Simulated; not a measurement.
ZnTe under load (space group Imm2), PBEsol with spin-orbit coupling, rigid bands run with an electronic-structure code. Condition of this run: uniaxial stress along [110] of 2 GPa (compression positive) (the target of the relaxation). Band gap 0.91 eV, N_c = 6.20e17 cm⁻³ and N_v = 4.01e18 cm⁻³ at 300 K, conductivity masses along y (a = (-0.04, 2.99, 3.08) Å; b = (2.99, -0.04, 3.08) Å; c = (2.95, 2.95, 0.00) Å) of 0.0890 mₑ (electrons) and 0.234 mₑ (holes). Take k_BT = 0.02585 eV.

Question: Find the intrinsic carrier density and the intrinsic Fermi level.

Answer: n_i = √(N_c N_v) exp(−E_g/2k_BT) = 1.58e18 × exp(−17.60) = 3.6e10 cm⁻³. The level lies (k_BT/2) ln(N_v/N_c) = 24 meV from mid-gap (positive towards the conduction band). Each 0.1 eV added to the gap lowers n_i by a factor of 6.9.

Question: What thermal injection velocity √(2k_BT/πm) limits a ballistic channel along the direction named?

Answer: 1.80e7 cm/s for electrons and 1.11e7 cm/s for holes, a ratio of √(m_h/m_e) = 1.62, for dilute carriers.

Question: A film of it is 8 nm thick, with its normal along the direction named. Estimate the confinement energies in an infinite well.

Answer: ħ²π²/(2m t²) = 0.376 eV·nm²/(m/mₑ × t²) gives 66.0 meV for electrons and 25.1 meV for holes, so the gap would widen to about 1.00 eV. Finite barriers and nonparabolic bands lower this, and with several valleys or bands the heaviest mass along the normal sets the lowest level, not this average.

Rigid bands with the computed gap; masses take one relaxation time for all states.
